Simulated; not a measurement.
We look at the energy of configuration A over configuration B. The value is E(A) − E(B).

Cell A: a slab of composition Al16SiH6N16 built on AlN (zinc blende, F-43m) (111), 39 atoms, hexagonal cell of 6.23 Å (33.6 Å²), symmetry Cm within 0.02 Å, 12.3 Å thick under 15 Å of vacuum, in-plane vectors held at the crystal's; planes from bottom to top: H3 | N4 | Al4 | N4 | Al4 | N4 | Al4 | Al4N4 | Si | H3, its two faces unlike (dipole correction applied); foreign atoms: three times H bound to 1 N at 1.03 Å; SiH3 bound through Si to 1 Al at 2.48 Å; spin state with PBE: run without spin, k-point mesh 4×4×1.
```
CELL_PARAMETERS angstrom
      6.22700     0.00000     0.00000
      3.11350     5.39274     0.00000
      0.00000     0.00000    27.04733
ATOMIC_POSITIONS crystal
  N  0.98288 0.98274 0.32750
  Al 0.14976 0.14962 0.35008
  N  0.98288 0.48337 0.32751
  Al 0.16134 0.64384 0.34930
  N  0.48351 0.98275 0.32751
  Al 0.64398 0.16121 0.34930
  N  0.48309 0.48295 0.32910
  Al 0.64397 0.64383 0.34929
  N  0.14976 0.14961 0.41921
  Al 0.98326 0.98312 0.44365
  N  0.14504 0.65199 0.41979
  Al 0.98326 0.48262 0.44364
  N  0.65214 0.14489 0.41979
  Al 0.48277 0.98312 0.44364
  N  0.65212 0.65198 0.41979
  Al 0.48310 0.48295 0.44050
  N  0.98530 0.98514 0.51393
  Al 0.14978 0.14961 0.54047
  N  0.98529 0.47849 0.51392
  Al 0.15345 0.64772 0.53474
  N  0.47866 0.98513 0.51392
  Al 0.64789 0.15328 0.53474
  N  0.48307 0.48291 0.51039
  Al 0.64789 0.64772 0.53474
  N  0.14974 0.14956 0.61675
  Al 0.96987 0.96970 0.63118
  N  0.15578 0.64650 0.60401
  Al 0.96973 0.50947 0.63130
  N  0.64669 0.15560 0.60401
  Al 0.50968 0.96955 0.63130
  N  0.64664 0.64645 0.60400
  Al 0.48305 0.48284 0.62991
  H  0.98377 0.98364 0.28951
  H  0.98389 0.48162 0.28951
  H  0.48175 0.98375 0.28951
  Si 0.48152 0.48295 0.72177
  H  0.35205 0.74088 0.74309
  H  0.35212 0.35349 0.74262
  H  0.73952 0.35341 0.74304
```

Cell B: a slab of composition Al16SiH6N16 built on AlN (zinc blende, F-43m) (111), 39 atoms, hexagonal cell of 6.23 Å (33.6 Å²), symmetry Cm within 0.02 Å, 12.3 Å thick under 16 Å of vacuum, in-plane vectors held at the crystal's; planes from bottom to top: H3 | N4 | Al4 | N4 | Al4 | N4 | Al4 | Al4N4 | Si | H3, its two faces unlike (dipole correction applied); foreign atoms: three times H bound to 1 N at 1.03 Å; SiH3 bound through Si to 1 Al at 2.49 Å; spin state with PBE: run without spin, k-point mesh 4×4×1.
```xyz
39
Lattice="6.2270 0.0000 0.0000 3.1135 5.3927 0.0000 0.0000 0.0000 27.8996" Properties=species:S:1:pos:R:3 pbc="T T T"
N     -0.0006     0.0002     8.9619
Al     1.5616     0.9021     9.5654
N      1.5576     2.6982     8.9451
Al     3.1736     3.5566     9.5303
N      3.1150     0.0006     8.9451
Al     4.6665     0.9709     9.5303
N      4.6697     2.6966     8.9566
Al     6.1671     3.5611     9.5202
N      1.5637     0.9034    11.4387
Al    -0.0085    -0.0044    12.0483
N      3.1000     3.5947    11.4394
Al     1.5465     2.7128    12.0848
N      4.6627     0.8881    11.4394
Al     3.1221    -0.0163    12.0848
N      6.2407     3.6036    11.4254
Al     4.6802     2.7027    12.0417
N      0.0037     0.0027    13.9174
Al     1.5458     0.8930    14.5622
N      1.5396     2.7066    13.9871
Al     3.1195     3.6089    14.5518
N      3.1134    -0.0191    13.9871
Al     4.6847     0.8979    14.5519
N      4.6906     2.7086    13.9649
Al     6.2244     3.5942    14.6952
N      1.5327     0.8854    16.4341
Al     0.0008     0.0009    17.1245
N      3.1182     3.6275    16.4247
Al     1.6820     2.6306    17.1628
N      4.7003     0.8875    16.4249
Al     3.1187     0.1423    17.1631
N      6.2290     3.5969    16.7660
Al     4.5492     2.6271    17.1700
H      0.0124     0.0077     7.9338
H      1.5624     2.6802     7.9175
H      3.1018     0.0138     7.9175
Si    -0.0099    -0.0091    19.6100
H      6.2127     1.3816    20.1875
H      8.1238     4.6822    20.1758
H      4.3095     4.6863    20.1822
```

All numbers come from an electronic-structure code, plane waves with PAW, the program's default PAW set, cutoff 420 eV, 500 eV for r2SCAN. The structures are at rest with PBE, within the held lattices; other levels are single points on them. HSE06 runs on coarser k-point meshes, mended by the PBE difference between the two meshes. Neutral cells; Fermi-Dirac smearing of at most 0.05 eV in the solids, energies taken to zero width. The lattices are those relaxed with PBE or held as stated, so at other levels the solids can be strained, which adds to the spread. Larger cells are relaxed from a start prepared with the learned potential CHGNet, on a coarser mesh till forces fall under 0.03 eV/Å, which some starts already meet. A dispersion term (D3(BJ), or D4 for r2SCAN) was computed beside these levels and is taken off wherever the name lacks it. No zero-point or thermal terms. No structure search was made; lower ones may exist. No correction for cell size. Cell A has symmetry Cm within 0.02 Å and got no random move, so less symmetric positions, which may lie lower, weren't tried. Cell B has symmetry Cm within 0.02 Å and got no random move, so less symmetric positions, which may lie lower, weren't tried.

Problem. Estimate the value that r2SCAN returns for this input.

Solution. -0.03 eV for A less B, too close to call.

Problem. List the value at the remaining levels and say how far they part.

Solution. 
```json
[
 {"Level": "PBE", "value (eV)": "-0.03", "less r2SCAN": "0.00"},
 {"Level": "HSE06", "value (eV)": "-0.03", "less r2SCAN": "0.00"}
]
```

The levels shown span only 0.00 eV, too little to tell them apart.
